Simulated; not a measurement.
Abridged output:

```
Pseudopotential: Tl, paw, valence charge 13
Crystal: 1 atoms, lattice volume = 28.563 Å³
Basis set: ecut = 420 eV, 555 PW (Γ), exchange–correlation on 48×48×48 points (8 copies of the dense FFT grid, shifted against one another)
Bands: 11, of which v1, the nominal top of the filled ones, is band 7 counted from 1 (6 counted from 0)
Symmetry: 48 space group operations
k-points: 165 of 4913
Functional: x = pbesol(κ = 0.804, μ = 0.12345679012345678), c = pbesol(β = 0.046)
SCF iter   1: F=—  HF=-11295.676839 eV  |F-HF|=—  |Δ(HF+E_count)|=         —  Δρ=2.67e-3  dr2=2.29e-3  ethr=1.77e-3  ⟨swp⟩=5.8  Hψ=11763  notcnv=0
SCF iter   2: F=—  HF=-11295.675502 eV  |F-HF|=—  |Δ(HF+E_count)|=   1.34e-3  Δρ=1.20e-3  dr2=6.03e-4  ethr=1.76e-5  ⟨swp⟩=2.5  Hψ=4128  notcnv=0
SCF 1 converged in 8 iterations: F = -11295.675257 eV  dr2 = 1.26e-11
SCF converged after 8 iterations
Free energy (F): -11295.675257 eV
Internal energy: -11295.671481 eV  (E = F + TS)
E sigma→0 (E₀):  -11295.673369 eV
Entropy (-TS):   -0.003775 eV (-3.775 meV/atom)
Fermi energy:    10.201599 eV
--- Forces (eV/Å), atoms counted from 1 ---
  atom   1  Tl    -0.00000000     0.00000000    -0.00000000
--- Stress (GPa, compression-positive) ---
        0.003551      -0.000000       0.000000
        0.000000       0.003551       0.000000
        0.000000      -0.000000       0.003551
  P = ⅓ Tr σ = 0.0036 GPa (0.036 kbar)
```

**Question.** What was computed, and what are the main results?

**Answer.** Tl in the bcc (W type) structure (space group Im-3m, No. 229; a model cell), 1 atom in the cell, with Kohn–Sham DFT with the PBEsol functional, run with PAW and 420 eV plane waves, spin-orbit coupling left out. The last SCF converged to F = -11295.675257 eV, or -11295.6753 eV per atom, at a pressure of 0.00 GPa. The total energy compares only with runs of the same code, potentials and settings.

Whether these cells are dynamically stable was not tested. The cell was made from Fe by this change: Fe → Tl; the result is a model cell. This is not the structure that Tl has at room temperature and ambient pressure.
